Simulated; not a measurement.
Base system: TiAl$_{3}$ (space group I4/mmm, No. 139; a = 3.824 Å, c = 8.561 Å).

Structures relaxed with r2SCAN (PAW, no spin-orbit coupling).

Base:

Simulated powder pattern, Cu Kα1, λ = 1.54056 Å (kinematic, ideal powder, no thermal factors, no anomalous dispersion; the 8 strongest lines at most, above 2 %, up to 2θ = 90°):

```tsv
2θ (°)	I/Imax (%)	hkl
39.38	100	(112)
42.19	20	(004)
47.51	28	(200)
65.40	21	(204)
69.46	8.5	(220)
75.24	13	(116)
82.89	21	(312)
84.73	9.7	(224)
```

After one change:

Simulated powder pattern, Cu Kα1, λ = 1.54056 Å (kinematic, ideal powder, no thermal factors, no anomalous dispersion; the 8 strongest lines at most, above 2 %, up to 2θ = 90°):

```json
[
 {"2θ (°)": "26.77", "I/Imax (%)": "8.7"},
 {"2θ (°)": "41.43", "I/Imax (%)": "100"},
 {"2θ (°)": "44.49", "I/Imax (%)": "20"},
 {"2θ (°)": "50.00", "I/Imax (%)": "28"},
 {"2θ (°)": "69.13", "I/Imax (%)": "20"},
 {"2θ (°)": "73.40", "I/Imax (%)": "8.3"},
 {"2θ (°)": "79.83", "I/Imax (%)": "13"},
 {"2θ (°)": "87.97", "I/Imax (%)": "21"}
]
```

Name the change that was made.
A. pressure −2 GPa
B. pressure 4.5 GPa
C. pressure 22.5 GPa
D. pressure 0.9 GPa

C, pressure 22.5 GPa. Its volume per atom is 13.52 Å³ against 15.65 Å³, and its space group is I4/mmm (No. 139).

Load acts through the strain it causes; cell and atoms are relaxed under it. No phonon test of stability was made. No other phases were tried under pressure. All final runs are without spin polarisation.
